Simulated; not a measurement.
C (diamond structure), cut as [110] fin, 3.48 nm by 1.01 nm, 6 periods a cell, H-ended. Cell contents C1056H276; atoms relaxed. Basis: localised support functions (accuracy medium) on a full density matrix. k-points: zone centre alone; occupations: fixed; spin polarisation not allowed. Spin-orbit coupling is left out.

 The period along the axis is held at the bulk value.

**Question.** Estimate the electronic structure (gap or metallic character, levels against vacuum) that PBE, support functions at accuracy medium on the grid of 420 eV run with an electronic-structure code returns for this input.

**Answer.** 
- electronic character: not metallic
- gap at the zone centre of the supercell (an upper bound where the edges lie off it): 2.01 eV
- depth of the highest filled level under the vacuum level: 3.44 eV
- depth of the lowest empty level under the vacuum level: 1.43 eV
- weight of the highest filled level on the ending and the atoms that carry it: 0.03
- weight of the lowest empty level on the ending and the atoms that carry it: 0.95
- number of neighbours within 1.851 Å (ending not counted): 3 for 276 atoms, 4 for 780 atoms
- mean C-C distance (least to greatest): 1.547 Å (1.508 to 1.630)
